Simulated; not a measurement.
```yaml
crystal:
  lattice:
    - [4.24789, 0.00000, 0.00000]
    - [-2.12395, 3.67878, 0.00000]
    - [0.00000, 0.00000, 13.78890]
  atoms:
    - { symbol: Mg, position: [0.00000, 0.00000, 0.99991] }
    - { symbol: Se, position: [0.00000, 0.00000, 0.18811] }
    - { symbol: Mg, position: [0.66667, 0.33333, 0.24917] }
    - { symbol: Se, position: [0.66667, 0.33333, 0.43780] }
    - { symbol: Mg, position: [0.33333, 0.66667, 0.49991] }
    - { symbol: Se, position: [0.33333, 0.66667, 0.68811] }
    - { symbol: Mg, position: [0.66667, 0.33333, 0.74917] }
    - { symbol: Se, position: [0.66667, 0.33333, 0.93780] }
```

Methods: PBE (plane waves to 420 eV, PAW); HSE06 (plane waves to 420 eV, PAW). Geometries and values that name no level are of the first. Spin–orbit coupling is left out; PBE gaps are too small against experiment. Its k-point mesh 9×9×3, Fermi–Dirac width 0.01 eV. HSE06 ran on meshes of its own (6×6×2); its edges and gaps are taken over the mesh and over extra points off it, mostly where PBE has its edges.

Problem. Which polytype is this, and how does it compare with the cubic form?

Solution. MgSe 4H (hchc), stacking ACBC, hexagonality 50 %, space group P6_3mc (a stacking that need not occur in nature); -2.5 meV/atom against 3C, layer spacing over a = 0.8115 (ideal 0.8165), HSE06 gap 3.51 eV.
